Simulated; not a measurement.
The reference is KZnF$_{3}$ in the cubic perovskite structure (space group Pm-3m, No. 221; a = 4.1275 Å). Axes: x, y, z lie along the cube axes.

All numbers come from plane-wave PAW DFT at the PBE level (unnamed code 420 eV), scalar-relativistic without spin-orbit coupling.

One thing is altered: tensile biaxial strain of 1.00 % in the plane normal to [111], as in epitaxy on a mismatched substrate; the out-of-plane cell vector and the atoms relax.

How does this affect the energy relative to the base?

The energy increases by 1.0 meV/atom.

What happens to the ratio −ε⊥/ε∥?

The ratio −ε⊥/ε∥ is 0.84.

No phonon test of stability was made. Many cubic perovskites are stable only at high temperature; tilts and polar distortions were not tested.
